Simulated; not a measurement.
Starting structure for SiH2 on the (111) surface of germanium (H on every top atom; a constructed slab, bottom: 1 H on 1 bottom sites), one in a cell of 57 Å², started at the site 'hollow H-H-H over Ge at depth 5.6 Å'.

```xyz
43
Lattice="8.1459 0.0000 0.0000 -4.0729 7.0545 0.0000 0.0000 0.0000 33.0000" Properties=species:S:1:pos:R:3 pbc="T T T"
Ge     0.0000     0.0000    11.0960
Ge    -2.0365     3.5273    11.0960
Ge     4.0729     0.0000    11.0960
Ge     2.0365     3.5273    11.0960
Ge     0.0000     2.3515    11.9274
Ge    -2.0365     5.8788    11.9274
Ge     4.0729     2.3515    11.9274
Ge     2.0365     5.8788    11.9274
Ge     0.0000     2.3515    14.4042
Ge    -2.0365     5.8788    14.4042
Ge     4.0729     2.3515    14.4042
Ge     2.0365     5.8788    14.4042
Ge     2.0365     1.1758    15.2290
Ge     0.0000     4.7030    15.2290
Ge     6.1094     1.1758    15.2290
Ge     4.0729     4.7030    15.2290
Ge     2.0365     1.1758    17.7166
Ge     0.0000     4.7030    17.7166
Ge     6.1094     1.1758    17.7166
Ge     4.0729     4.7030    17.7166
Ge     0.0000     0.0000    18.5422
Ge    -2.0365     3.5273    18.5422
Ge     4.0729     0.0000    18.5422
Ge     2.0365     3.5273    18.5422
Ge     0.0000     0.0000    21.0224
Ge    -2.0365     3.5273    21.0224
Ge     4.0729     0.0000    21.0224
Ge     2.0365     3.5273    21.0224
Ge     0.0000     2.3515    21.8059
Ge    -2.0365     5.8788    21.8059
Ge     4.0729     2.3515    21.8059
Ge     2.0365     5.8788    21.8059
H      0.0000     0.0000     9.5387
H     -2.0365     3.5273     9.5387
H      4.0729     0.0000     9.5387
H      2.0365     3.5273     9.5387
H      0.0000     2.3515    23.3645
H     -2.0365     5.8788    23.3645
H      4.0729     2.3515    23.3645
H      2.0365     5.8788    23.3645
Si     2.0365     1.1758    24.1445
H      3.1865     1.1758    25.0945
H      0.8865     1.1758    25.0945
```

All values below come from PBE (plane waves to 420 eV, PAW).

Set-up: 43 atoms, 13.8 Å thick at the start with caps and adatoms under the adsorbate (thin: gaps and levels are the slab's own); mesh 3x3x1; 0.01 eV smearing; dipole correction on; 20 atoms held, the rest relaxed; start symmetry kept, larger cells not searched; no spin, no spin-orbit, no U, no dispersion correction. Held atoms (counted from 1): 1, 2, 3, 4, 5, 6, 7, 8, 9, 10, 11, 12, 13, 14, 15, 16, 33, 34, 35, 36.

**Question.** Which atoms move most when this structure relaxes, how far, and what energy is gained?

**Answer.** the energy falls by 2.73 eV; the adsorbate took H from the surface, giving H3Si. At the end it is bonded to Ge. In PBE it is, or lies within 0.03 eV of, the lowest of the starts that converged. Moves over a fifth of the largest (Å, atoms counted from 1):

| atom | Δx | Δy | Δz |
|---|---|---|---|
| Si41 | 0.00 | -2.33 | 0.14 |
| H38 | 0.00 | -1.38 | 1.44 |
| H42 | 0.07 | -1.63 | -0.31 |
| H43 | -0.07 | -1.63 | -0.31 |

Path of the relaxation:

```json
[
 {"step": "1", "E − E_final (eV)": "2.728", "largest force component (eV/Å)": "1.344"},
 {"step": "4", "E − E_final (eV)": "2.235", "largest force component (eV/Å)": "0.375"},
 {"step": "7", "E − E_final (eV)": "1.894", "largest force component (eV/Å)": "0.311"},
 {"step": "10", "E − E_final (eV)": "1.523", "largest force component (eV/Å)": "0.911"},
 {"step": "12", "E − E_final (eV)": "0.829", "largest force component (eV/Å)": "1.201"},
 {"step": "15", "E − E_final (eV)": "0.124", "largest force component (eV/Å)": "0.294"},
 {"step": "18", "E − E_final (eV)": "0.001", "largest force component (eV/Å)": "0.037"},
 {"step": "21", "E − E_final (eV)": "0.000", "largest force component (eV/Å)": "0.001"}
]
```
